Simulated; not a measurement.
Several settings converged on a (001) slab of BaTiO3 (cut from a parent of space group no. 221; 10 atoms in the cell)

```
CELL_PARAMETERS angstrom
      4.01200     0.00000     0.00000
      0.00000     4.01200     0.00000
      0.00000     0.00000    20.01800
ATOMIC_POSITIONS crystal
  Ba 0.00000 0.00000 0.44989
  Ti 0.50000 0.50000 0.34969
  O  0.50000 0.00000 0.34969
  O  0.00000 0.50000 0.34969
  O  0.50000 0.50000 0.44989
  Ba 0.00000 0.00000 0.65031
  Ti 0.50000 0.50000 0.55010
  O  0.50000 0.00000 0.55010
  O  0.00000 0.50000 0.55010
  O  0.50000 0.50000 0.65031
```

Base method: PBE (plane waves, PAW).

Base settings: basis.ecutwfc = 420 eV; kpoints.mp_grid.grid = 6 6 1; hamiltonian.xc = pbe; hamiltonian.pseudopotentials = {kind: paw} (the program's default PAW files); scf.occupations.method = fermi_dirac; scf.occupations.width = 0.01 eV.

The count of work is k-points × plane waves × bands × iterations; it is no time. Core times come from one kind of shared machine, to one figure; runs under 30 s give none.

**The vacuum with a dipole correction**

In this ladder: efield.axis = 3; efield.dipole_correction = true.

The mesh stays at the base's, so the ladder's end is converged at best in this setting alone.

Only quantities that move along the ladder and can be compared are tabulated.

| vacuum between outermost atoms (Å) | largest difference of a force vector from the last step's (eV/Å) | count of work / last |
|---|---|---|
| 6.0 | 0.023 | 0.46 |
| 8.0 | 0.004 | 0.48 |
| 10.0 | 0.001 | 0.62 |
| 14.0 | 0.000 | 0.77 |
| 20.0 | 0.000 | 1.0 |

Smallest vacuum between outermost atoms (Å) that holds the forces within 0.02 eV/Å of the last step, with all finer ones: 8.0; the step before is off by 0.023 eV/Å.

**The plane-wave cutoff**

The mesh stays at the base's, so the ladder's end is converged at best in this setting alone.

Only quantities that move along the ladder and can be compared are tabulated.

| basis.ecutwfc | free energy less the last step's (meV/atom) | largest difference of a force vector from the last step's (eV/Å) | gap on the mesh (eV) | count of work / last |
|---|---|---|---|---|
| 210 eV | 3719.20 | 0.421 | 0.874 | 0.15 |
| 250 eV | 1302.52 | 0.636 | 1.084 | 0.18 |
| 295 eV | 373.72 | 0.083 | 1.014 | 0.23 |
| 355 eV | 50.09 | 0.016 | 1.065 | 0.27 |
| 420 eV | 4.20 | 0.000 | 1.065 | 0.35 |
| 505 eV | 0.79 | 0.000 | 1.065 | 0.47 |
| 630 eV | 0.29 | 0.000 | 1.065 | 0.65 |
| 840 eV | 0.00 | 0.000 | 1.065 | 1.0 |

Coarsest basis.ecutwfc that holds the free energy within 5 meV/atom of the last step, with all finer ones: 420 eV, at 0.35 of the last step's count of work; the step before is off by 50 meV/atom.

Coarsest basis.ecutwfc that holds the gap on the mesh within 0.01 eV of the last step, with all finer ones: 355 eV, at 0.27 of the last step's count of work; the step before is off by 0.051 eV.

Coarsest basis.ecutwfc that holds the forces within 0.005 eV/Å of the last step, with all finer ones: 420 eV, at 0.35 of the last step's count of work; the step before is off by 0.016 eV/Å.

**The depth of the relaxed slab**

On a (001) slab of BaTiO3 (cut from a parent of space group no. 221; 5 atoms in the cell), and deeper slabs.

In this ladder: relax = atoms; relax.f_tol = 0.02 eV/Å.

Each slab has one TiO2 face and one BaO face, so the surface energy is the mean of the two. No dipole correction is set in this ladder, so the unlike faces leave an artificial field that can shift the gap and the relaxation.

Surface energy = (E_slab − N e_bulk)/2A, with e_bulk from the bulk crystal on its finest mesh (165 k-points); errors per atom of slab and bulk, whose meshes differ, grow with N.

The mesh stays at the base's, so the ladder's end is converged at best in this setting alone.

Only quantities that move along the ladder and can be compared are tabulated.

| atoms | surface energy (J/m²) | gap on the mesh (eV) | relaxation steps | core time / last (rough) |
|---|---|---|---|---|
| 5 | 0.706 | 1.737 | 7 | 0.06 |
| 15 | 0.866 | 0.343 | 7 | 0.2 |
| 20 | 0.870 | 0.259 | 6 | 0.4 |
| 25 | 0.871 | 0.173 | 9 | 1 |

Smallest size that holds the gap on the mesh within 0.1 eV: not settled: the last two steps still differ by 0.087 eV, over half the tolerance, so the ladder does not show it.

Smallest size that holds the surface energy within 0.01 J/m² of the last step, with all finer ones: 15, at about 0.2 of the last step's time; the step before is off by 0.17 J/m².

On the base run: the starting cell has typed, rounded lattice constants, without a prior relaxation at this level. The slab is cut from that crystal, and its faces are unrelaxed. Its lattice was rescaled by up to half a per cent. Spin polarisation is off, though cut faces can carry moments; a gap of a slab can lie between surface states. In the base run, forces exceed 1 eV/Å.

Keys are those of the program.
